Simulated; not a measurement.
## Response to strain in Cs2AgBiBr6

Take Cs$_{2}$AgBiBr$_{6}$ (space group Fm-3m, No. 225; a = 11.187 Å) as the base.

Strains are applied to the cell and any free atomic positions relax.

Method: PBEsol, no SOC.

| change | largest internal atomic displacement | width of the top valence band | band gap | electron mass |
|---|---|---|---|---|
| base | – | 1.27 eV | 1.10 eV | 0.36 mₑ along k, 0.25 mₑ across (at L) |
| isotropic strain +0.75 % | – | 1.20 eV | 1.13 eV | 0.35 mₑ along k, 0.25 mₑ across (at L) |
| isotropic strain +1.50 % | 0.014 Å | 1.13 eV | 1.17 eV | 0.35 mₑ along k, 0.25 mₑ across (at L) |
| isotropic strain +2.25 % | 0.022 Å | 1.07 eV | 1.21 eV | 0.35 mₑ along k, 0.25 mₑ across (at L) |
| isotropic strain +3.00 % | 0.032 Å | 1.01 eV | 1.25 eV | 0.34 mₑ along k, 0.25 mₑ across (at L) |

With Bi present, leaving out spin-orbit coupling can change the band edges. Masses are band curvatures over ±0.01 Å⁻¹ around the edge. Along k means along the line from Γ to the band edge. Whether these cells are dynamically stable was not tested.
